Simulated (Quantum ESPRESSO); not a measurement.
# Short convergence ladders for BN (R3m, 2 atoms in the cell)

```
CELL_PARAMETERS angstrom
      0.00000     1.79846     1.79846
      1.79846     0.00000     1.79846
      1.79846     1.79846     0.00000
ATOMIC_POSITIONS crystal
  B  0.00803 0.00803 0.00803
  N  0.25000 0.25000 0.25000
```

Base method: PBE, SSSP 1.1.2 efficiency (PBE) pseudopotentials (plane waves; Quantum ESPRESSO 7.5).

Base settings: ecutwfc = 45 Ry; ecutrho = 360 Ry; occupations = smearing; smearing = fd; degauss = 0.00147 Ry; potentials = {B: b_pbe_v1.4.uspp.F.UPF, N: N.pbe-n-radius_5.UPF}; K_POINTS = automatic 10 10 10 0 0 0; conv_thr = 1e-08 Ry.

The count of work is k-points × plane waves × bands × iterations; it is no time. 

**The cutoff for other potential files**

Level: DFT, PBE, plane waves, PseudoDojo stringent norm-conserving (PBE) pseudopotentials.

In this ladder: ecutrho = default; pseudopotentials = {B: B.upf, N: N.upf}.

The second cell is the first with its lattice scaled by 0.98.

The mesh stays at the base's, so the ladder's end is converged at best in this setting alone.

Only quantities that move along the ladder and can be compared are tabulated.

```csv
ecutwfc,free energy less the last step's (meV/atom),energy of the compressed cell less the first (meV/atom),pressure (GPa),largest difference of a force vector from the last step's (eV/Å),count of work / last
38 Ry,886.75,67.14,-60.46,0.086,0.096
47 Ry,276.32,52.89,-23.16,0.082,0.15
59 Ry,44.53,47.30,0.86,0.018,0.21
72 Ry,2.62,48.06,8.60,0.000,0.29
85 Ry,0.50,47.91,9.40,0.000,0.36
102 Ry,0.34,47.91,9.38,0.000,0.47
128 Ry,0.20,47.90,9.39,0.000,0.66
170 Ry,0.00,47.90,9.39,0.000,1.0
```

Coarsest ecutwfc that holds the free energy within 2 meV/atom of the last step, with all finer ones: 85 Ry, at 0.36 of the last step's count of work; the step before is off by 2.6 meV/atom.

Coarsest ecutwfc that holds the forces within 0.01 eV/Å of the last step, with all finer ones: 72 Ry, at 0.29 of the last step's count of work; the step before is off by 0.018 eV/Å.

Coarsest ecutwfc that holds the pressure within 1 GPa of the last step, with all finer ones: 72 Ry, at 0.29 of the last step's count of work; the step before is off by 8.5 GPa.

The energy difference between the two cells stays within 1 meV/atom of the last step's from 59 Ry on, the total only from 85 Ry on: much of the error is common to both cells and cancels.

At the lowest cutoff the pressure lies 69.9 GPa under the last step's, the usual sign of Pulay stress in an incomplete plane-wave basis.

**The density cutoff**

The mesh stays at the base's, so the ladder's end is converged at best in this setting alone.

Only quantities that move along the ladder and can be compared are tabulated.

| ecutrho | free energy less the last step's (meV/atom) | pressure (GPa) | largest difference of a force vector from the last step's (eV/Å) |
|---|---|---|---|
| 90 Ry | 21.58 | 6.18 | 0.014 |
| 135 Ry | 0.96 | 8.72 | 0.004 |
| 180 Ry | 0.47 | 8.60 | 0.001 |
| 225 Ry | 0.13 | 8.66 | 0.001 |
| 270 Ry | 0.06 | 8.65 | 0.000 |
| 360 Ry | 0.03 | 8.66 | 0.000 |
| 450 Ry | 0.01 | 8.66 | 0.000 |
| 540 Ry | 0.00 | 8.66 | 0.000 |
| 720 Ry | 0.00 | 8.66 | 0.000 |

Coarsest ecutrho that holds the free energy within 2 meV/atom of the last step, with all finer ones: 135 Ry; the step before is off by 22 meV/atom.

Coarsest ecutrho that holds the pressure within 0.05 GPa of the last step, with all finer ones: 225 Ry; the step before is off by 0.07 GPa.

Coarsest ecutrho that holds the forces within 0.005 eV/Å of the last step, with all finer ones: 135 Ry; the step before is off by 0.014 eV/Å.

**The relaxed cell against the cutoff**

On BN (F-43m, 2 atoms in the cell): atoms on their sites.

In this ladder: calculation = vc-relax; tprnfor = default; tstress = default. Moved along: ecutrho.

The mesh stays at the base's, so the ladder's end is converged at best in this setting alone.

Only quantities that move along the ladder and can be compared are tabulated.

```csv
ecutwfc,relaxed volume (Å³/atom),relaxation steps
22 Ry,5.330,3
27 Ry,5.591,2
31 Ry,5.748,2
38 Ry,5.907,2
45 Ry,5.936,3
54 Ry,5.930,3
68 Ry,5.935,3
90 Ry,5.939,3
```

Coarsest ecutwfc that holds the relaxed volume within 0.03 Å³/atom of the last step, with all finer ones: 45 Ry; the step before is off by 0.032 Å³/atom.

At the lowest cutoff the cell relaxes to a volume 10 % smaller than at the highest.

On the base run: the starting cell has typed, rounded lattice constants, without a prior relaxation at this level. Its lattice was rescaled by up to half a per cent. One atom was moved a little off its site on purpose. In the base run, forces exceed 1 eV/Å. A gap is left out here, as mesh or smearing make it unsure.
